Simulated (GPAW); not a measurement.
## A self-consistent single point of YMg14Al (P-6m2, 16 atoms in the cell) with GPAW

Method: PBEsol, GPAW PAW datasets PBEsol (made by gpaw-setup) (plane waves; GPAW).

This input was run:

```python
from ase import Atoms
from ase.units import GPa
from gpaw import GPAW

atoms = Atoms(['Y', 'Mg', 'Mg', 'Mg', 'Mg', 'Mg', 'Mg', 'Mg', 'Mg', 'Mg', 'Mg', 'Mg', 'Mg', 'Mg', 'Mg', 'Al'],
              cell=[[6.431880, 0.000000, 0.000000],
                    [-3.215940, 5.570171, 0.000000],
                    [0.000000, 0.000000, 10.341330]],
              positions=[[0.000000, 0.000000, 5.170665],
                         [4.809631, 2.776842, 0.000000],
                         [3.215940, 0.016488, 0.000000],
                         [1.622249, 2.776842, 0.000000],
                         [-1.564748, 2.810040, 5.170665],
                         [0.000000, 5.520262, 5.170665],
                         [1.564748, 2.810040, 5.170665],
                         [-1.618743, 4.648029, 2.518424],
                         [1.618743, 4.648029, 7.822906],
                         [-0.000000, 1.844284, 2.518424],
                         [-1.618743, 4.648029, 7.822906],
                         [1.618743, 4.648029, 2.518424],
                         [-0.000000, 1.844284, 7.822906],
                         [3.215943, 1.856722, 2.649759],
                         [3.215943, 1.856722, 7.691571],
                         [0.000000, 0.000000, 0.000000]],
              pbc=True)

calc = GPAW(mode={'name': 'pw', 'ecut': 800},
            xc='PBEsol',
            kpts={'size': (3, 3, 2), 'gamma': True},
            occupations={'name': 'methfessel-paxton', 'width': 0.05, 'order': 1},
            nbands=-22,
            convergence={'forces': 0.001},
            symmetry={'symmorphic': False, 'tolerance': 0.0005},
            maxiter=120,
            txt='-')

atoms.calc = calc

energy = atoms.get_potential_energy()
print('Energy (eV):', round(energy, 6))
forces = atoms.get_forces()
print('Forces (eV/Ang):')
print(forces.round(5))
stress = atoms.get_stress()
print('Stress (GPa, Voigt):', (stress / GPa).round(4))
```

Log, with long lists cut:

```
Input parameters:
  convergence: {forces: 0.001}
  kpts: {gamma: True,
         size: (3, 3, 2)}
  maxiter: 120
  mode: {ecut: 800,
         name: pw}
  nbands: -22
  occupations: {name: methfessel-paxton,
                order: 1,
                width: 0.05}
  symmetry: {symmorphic: False,
             tolerance: 0.0005}
  xc: PBEsol

species:
  Y:
    name: Yttrium
    Z: 39.0
    valence: 11
    core: 28
    charge: 0.0
    file: Y.PBEsol.gz

    # Using partial waves for Y as LCAO basis

  Mg:
    name: Magnesium
    Z: 12.0
    valence: 10
    core: 2
    charge: 0.0
    file: Mg.PBEsol.gz

    # Using partial waves for Mg as LCAO basis

  Al:
    name: Aluminium
    Z: 13.0
    valence: 3
    core: 10
    charge: 0.0
    file: Al.PBEsol.gz

    # Using partial waves for Al as LCAO basis

Reference energy: -174755.161090  # eV

Spin-paired calculation

Convergence criteria:
 Maximum [total energy] change in last 3 cyles: 0.0005 eV / valence electron
 Maximum integral of absolute [dens]ity change: 0.0001 electrons / valence electron
 Maximum integral of absolute [eigenst]ate change: 4e-08 eV^2 / valence electron
 Maximum change in the atomic [forces] across last 2 cycles: 0.001 eV/Ang OR
Maximum error relative to the maximum force is below inf
 Maximum number of scf [iter]ations: 120

Symmetries present (total): 12
Symmetries with fractional translations: 0
18 k-points: 3 x 3 x 2 Monkhorst-Pack grid + [0.000000,0.000000,1/4]
6 k-points in the irreducible part of the Brillouin zone
       k-points in crystal coordinates                weights
   0:     0.00000000    0.00000000    0.00000000          1/18
   1:     0.00000000    0.00000000    0.50000000          1/18
   2:     0.33333333    0.00000000    0.00000000          6/18
   3:     0.33333333    0.00000000    0.50000000          6/18
   4:     0.33333333    0.33333333    0.00000000          2/18
   5:     0.33333333    0.33333333    0.50000000          2/18

Wave functions: Plane wave expansion
  Cutoff energy: 800.000 eV
  Number of coefficients (min, max): 18917, 19128
  Pulay-stress correction: 0.000000 eV/Ang^3 (de/decut=0.000000)

Occupation numbers: Methfessel-Paxton:
  width: 0.0500  # eV
  order: 1

Eigensolver

Densities:
  Coarse grid: 42*42*70 grid
  Fine grid: 84*84*140 grid
  Total Charge: 0.000000

Density mixing:
  Method: separate
  Backend: pulay
  Linear mixing parameter: 0.05
  old densities: 5
  Damping of long wavelength oscillations: 50

Hamiltonian:
  XC and Coulomb potentials evaluated on a 84*84*140 grid
  External potential:
    NoExternalPotential

XC parameters: PBEsol with 2 nearest neighbor stencil

Number of atoms: 16
Number of atomic orbitals: 129
Number of bands in calculation: 99
Number of valence electrons: 154
Bands to converge: occupied

Density initialized from atomic densities
  99 bands from LCAO basis set

Atomic positions and initial magnetic moments

Positions:
   0 Y      0.000000    0.000000    5.170665    ( 0.0000,  0.0000,  0.0000)
   1 Mg     4.809631    2.776842    0.000000    ( 0.0000,  0.0000,  0.0000)
   2 Mg     3.215940    0.016488    0.000000    ( 0.0000,  0.0000,  0.0000)
   3 Mg     1.622249    2.776842    0.000000    ( 0.0000,  0.0000,  0.0000)
   4 Mg    -1.564748    2.810040    5.170665    ( 0.0000,  0.0000,  0.0000)
   5 Mg     0.000000    5.520262    5.170665    ( 0.0000,  0.0000,  0.0000)
   6 Mg     1.564748    2.810040    5.170665    ( 0.0000,  0.0000,  0.0000)
   7 Mg    -1.618743    4.648029    2.518424    ( 0.0000,  0.0000,  0.0000)
   8 Mg     1.618743    4.648029    7.822906    ( 0.0000,  0.0000,  0.0000)
   9 Mg    -0.000000    1.844284    2.518424    ( 0.0000,  0.0000,  0.0000)
  10 Mg    -1.618743    4.648029    7.822906    ( 0.0000,  0.0000,  0.0000)
  11 Mg     1.618743    4.648029    2.518424    ( 0.0000,  0.0000,  0.0000)
  12 Mg    -0.000000    1.844284    7.822906    ( 0.0000,  0.0000,  0.0000)
  13 Mg     3.215943    1.856722    2.649759    ( 0.0000,  0.0000,  0.0000)
  14 Mg     3.215943    1.856722    7.691571    ( 0.0000,  0.0000,  0.0000)
  15 Al     0.000000    0.000000    0.000000    ( 0.0000,  0.0000,  0.0000)

Unit cell:
           periodic     x           y           z      points  spacing
  1. axis:    yes    6.431880    0.000000    0.000000    42     0.1326
  2. axis:    yes   -3.215940    5.570171    0.000000    42     0.1326
  3. axis:    yes    0.000000    0.000000   10.341330    70     0.1477

  Lengths:   6.431880   6.431880  10.341330
  Angles:   90.000000  90.000000 120.000002

Effective grid spacing dv^(1/3) = 0.1442

     iter     time        total  log10-change:
                         energy   eigst   dens  force
iter:   1 --:--:--   -34.791926
iter:   2 --:--:--   -34.871871   -0.37  -1.47
iter:   3 --:--:--   -34.718792   -1.35  -1.52
iter:   4 --:--:--   -34.655799   -1.79  -1.62
iter:   5 --:--:--   -34.639821   -2.51  -1.84
iter:   6 --:--:--   -34.607353c  -2.33  -1.95
iter:   7 --:--:--   -34.601024c  -3.58  -2.69
iter:   8 --:--:--   -34.584087c  -3.80  -2.74
iter:   9 --:--:--   -34.580991c  -4.46  -2.99
iter:  10 --:--:--   -34.580507c  -5.42  -3.08
iter:  11 --:--:--   -34.578273c  -4.84  -3.11
iter:  12 --:--:--   -34.578028c  -4.75  -3.50
iter:  13 --:--:--   -34.577965c  -6.07  -3.62
iter:  14 --:--:--   -34.577938c  -6.32  -3.86
iter:  15 --:--:--   -34.577939c  -6.48  -3.95
iter:  16 --:--:--   -34.577939c  -7.04  -4.04c
iter:  17 --:--:--   -34.577938c  -7.21  -4.14c
iter:  18 --:--:--   -34.577938c  -7.36  -4.22c
iter:  19 --:--:--   -34.577938c  -8.75c -4.33c
iter:  20 --:--:--   -34.577936c  -7.03  -4.36c
iter:  21 --:--:--   -34.577937c  -8.12c -4.80c -2.74
iter:  22 --:--:--   -34.577937c  -8.17c -4.92c -3.29c

Converged after 22 iterations.

Dipole moment: (-13.784411, 7.958438, -0.000000) |e|*Ang

Energy contributions relative to reference atoms: (reference = -174755.161090)

Kinetic:        -20.745857
Potential:      +39.675291
External:        +0.000000
XC:             -52.719038
Entropy (-ST):   -0.004900
Local:           -0.785066
SIC:             +0.000000
--------------------------
Free energy:    -34.579571
Extrapolated:   -34.577937

Showing only first 2 kpts
 Kpt  Band  Eigenvalues  Occupancy
  0    75      2.90362    2.00000
  0    76      2.91107    2.00000
  0    77      2.97070    2.00000
  0    78      2.97070    2.00000

  1    75      2.61419    2.00000
  1    76      3.60618    2.00007
  1    77      3.60619    2.00007
  1    78      4.23904   -0.00000

Fermi level: 3.76519

No gap
No difference between direct/indirect transitions
Energy (eV): -34.577937

Forces in eV/Ang:
  0 Y     0.00000    0.00000    0.00000
  1 Mg   -0.05076   -0.02931    0.00000
  2 Mg   -0.00000    0.05861    0.00000
  3 Mg    0.05076   -0.02931    0.00000
  4 Mg    0.05038    0.02909    0.00000
  5 Mg    0.00000   -0.05817    0.00000
  6 Mg   -0.05038    0.02909    0.00000
  7 Mg   -0.02929    0.01691   -0.08560
  8 Mg    0.02929    0.01691    0.08560
  9 Mg    0.00000   -0.03383   -0.08560
 10 Mg   -0.02929    0.01691    0.08560
 11 Mg    0.02929    0.01691   -0.08560
 12 Mg   -0.00000   -0.03383    0.08560
 13 Mg    0.00000    0.00000    0.01628
 14 Mg    0.00000    0.00000   -0.01628
 15 Al   -0.00000    0.00000    0.00000

Stress tensor:
     0.001068     0.000000     0.000000
     0.000000     0.001068     0.000000
     0.000000     0.000000     0.011369
Stress (GPa, Voigt): [0.1711 0.1711 1.8216 0.     0.     0.    ]
```

The run converged in 22 iterations. That is self-consistency only: a 3 x 3 x 2 mesh with 0.05 eV smearing is coarse for a metal, so the forces and stress, and the stress's difference between the axes, may owe much to the mesh and need a check on denser ones. GPAW prints stress with tension positive.

The starting cell comes from a database of computed structures (which also holds hypothetical and non-ambient phases and stackings), without a prior relaxation at this level.

Cost on one core of a shared machine: roughly 8 min.
